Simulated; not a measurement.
# HgS: strain along the normal

HgS (zinc blende, F-43m, 25.359 Å³/atom at rest) under an equal strain ε in the (001) plane with the normal axis free, as in a coherent film. PBEsol in a plane-wave DFT program (PAW, default set), 420 eV, 10×10×10 Γ-centred mesh, Fermi-Dirac smearing 0.05 eV; ions are relaxed within the symmetry of each cell.

Here s stands for strain and y for normal strain.

| strain (%) | normal strain (%) |
|---|---|
| -3.00 | ? |
| -1.50 | 2.28 |
| -1.00 | 1.53 |
| -0.50 | 0.77 |
| 0.00 | 0.00 |
| 0.50 | -0.77 |
| 1.00 | -1.56 |
| 1.50 | -2.35 |

Taking a straight line for y over the 7 complete rows: Means: s 0, y -0.014. About the means, the sum of products is -10.805 and the sum of squares of s is 7.0000; the slope is their ratio. Least squares gives y = -0.014 - 1.5436·s. Residuals (row less fit): -0.021, 0.000, 0.012, 0.014, 0.016, -0.002, -0.021; standard error 0.017 (degrees of freedom: 5). The slope, -1.54 ± 0.01, is the elastic response of the normal axis, −2C12/C11 for this plane.

Q: Estimate the missing y (s = -3.00); what did the run itself give?

A: y = -0.014 - 1.5436 × (-3.0) = 4.617%. The calculation gives 4.52%, 0.097% below the prediction (1.4 % of the range of y in the table). The row lies outside the fitted rows, so this is an extrapolation. From the scatter of the fitted rows alone, a prediction at this place has a standard error of 0.027%, so the miss is 3.6 times that.

One order more, fitted to all 13 runs of the series, follows each within 0.01, so the miss is the next term of a smooth law. This level leaves no gap over 0.05 eV at strain -3.00, -1.50, -1.00, -0.50, 0.00, 0.50, 1.00, 1.50, where the mesh may be coarse. HgS is here metacinnabar; cinnabar is the stable form. Rows are the converged runs of the series near zero and its far end; series whose fitted rows scatter by over a few per cent of the range, as at a crossing or softening among them, aren't shown in this form. Most that stay on the fit to the last digits aren't either.
